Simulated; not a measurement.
We consider 1T (CdI2-type) MgBr₂, described by PBE-D3(BJ) (PAW).

Q: What does this level give for the interlayer binding energy and layer repeat distance?

A: 
- interlayer binding energy: 12.9 meV/Å²
- layer repeat distance: 6.277 Å

The computed numbers hold no vibrational or temperature effects.

The result took very roughly 90 core-seconds.

The program is a quantum-chemistry and plane-wave code.
